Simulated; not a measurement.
## In2Ni3Se2, response to strain

Take In$_{2}$Ni$_{3}$Se$_{2}$ (space group R-3m, No. 166; a = 5.348 Å, c = 14.072 Å (hexagonal axes); non-magnetic; a cell from a computed database, its experimental status unchecked) as the base. Axes: x lies along a and z along c of the hexagonal cell.

Strains are applied to the cell and any free atomic positions relax; under biaxial strain the out-of-plane vector relaxes too; under stress the whole cell relaxes.

Calculations: PBEsol (plane waves to 420 eV, PAW, spin-orbit coupling left out).

Candidates:
(a) strain tensor (xx, yy, zz, yz, xz, xy) = (+0.61, −0.20, −0.18, −1.04, +0.03, −0.36) %
(b) uniaxial stress, 1 GPa tension along z
(c) biaxial strain −3.80 %, plane normal [001], relaxed out of plane
(d) uniaxial strain ε_zz = −2.99 %

Notes on the quantities. energy relative to the base: free energy F.

**Question.** Order them by energy relative to the base, lowest first.

**Answer.** (b) uniaxial stress, 1 GPa tension along z (+0.5 meV/atom), (a) strain tensor (xx, yy, zz, yz, xz, xy) = (+0.61, −0.20, −0.18, −1.04, +0.03, −0.36) % (+1.4 meV/atom), (d) uniaxial strain ε_zz = −2.99 % (+7.8 meV/atom), (c) biaxial strain −3.80 %, plane normal [001], relaxed out of plane (+27 meV/atom)

Without a gap, meshes like the base's 11×11×11 leave anisotropic stresses uncertain by several tenths of a GPa, and small strain energies with them. Stability under load was not tested beyond the relaxation. Seeded moments were not kept for the base. All final runs are without spin polarisation.

The program is a quantum-chemistry and plane-wave code.
